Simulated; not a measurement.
Surface: Si(100) 2x1 dimer surface, one row of 4 dimers, 5 layers, bottom layer H-capped and fixed, every top atom capped by H; cell 7.7 x 15.3 Å; one H replaced by OH; about 5 Å thick over the host's atoms, 24 atoms held; the lower dihydride is canted and the layers over it are shifted sideways by a few tenths of an Å, alike in all states. Calculation: PBE-D3(BJ) (plane waves to 420 eV, PAW). Sampling: 2x1x1 k points. The slab states were run without spin polarisation. No Hubbard U. A thicker slab, a larger cell or a denser mesh can move such energies by a tenth of an eV or more. Electronic energies at 0 K: ends relaxed, saddle points by climbing-image NEB or a search from the band's top, no zero-point energy. The ends were relaxed from one prepared geometry each.

The reaction: TiCl4 exchanges a ligand with a surface O-H group and HCl forms.

Top of the path, atoms near the reaction:

```csv
atom,x (Å),y (Å),z (Å)
Si(34),4.045,8.339,7.535
O(63),4.692,8.513,9.112
H(64),5.616,9.324,9.367
Ti(a0),5.028,7.673,10.792
Cl(a1),6.692,9.834,10.294
Cl(a2),4.765,8.560,12.782
Cl(a3),6.692,6.254,10.660
Cl(a4),3.233,6.394,10.675
```

A partial Hessian moves only the atoms 34, 63, 64, a0, a1, a2, a3, a4; the rest stay at rest.

Q: What modes does it give at the top, and is this a first-order saddle within these atoms?

A: 586i, 17, 22, 44, 51, 57, 72, 94, 111, 133, 143, 172, 185, 222, 355, 371, 382, 407, 438, 480, 664, 784, 808, 1327 cm^-1. One clearly imaginary mode, so it is.

Q: At the start the same atoms give 19, 21, 33, 50, 56, 71, 87, 112, 148, 152, 170, 212, 262, 294, 340, 351, 353, 390, 434, 440, 446, 713, 950, 3588 cm^-1. What is the zero-point correction to the barrier?

A: Zero-point correction -0.15 eV, half the sum of the real modes at the top less that at the start, which turns the barrier of 0.47 eV into 0.32 eV.
